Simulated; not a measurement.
Start from NbN in the rock salt structure (space group Fm-3m, No. 225; a = 4.4122 Å; relaxed with 0.1 eV smearing).

The values are results of r2SCAN/PAW, no spin-orbit coupling, earlier PAW set, not measurements.

Base values:

| Item | Result |
|---|---|
| Pressure | 0.0 GPa |
| Band gap | zero |

Perturbation: every lattice vector is shortened by 1.63 %; the atoms relax in the strained cell.

### Question
What happens to the energy relative to the base, pressure and band gap?

### Answer
The energy goes up by 27 meV/atom; the pressure goes from zero to 17.7 GPa; the band gap remains zero.

No phonon test of stability was made. All final runs are without spin polarisation.
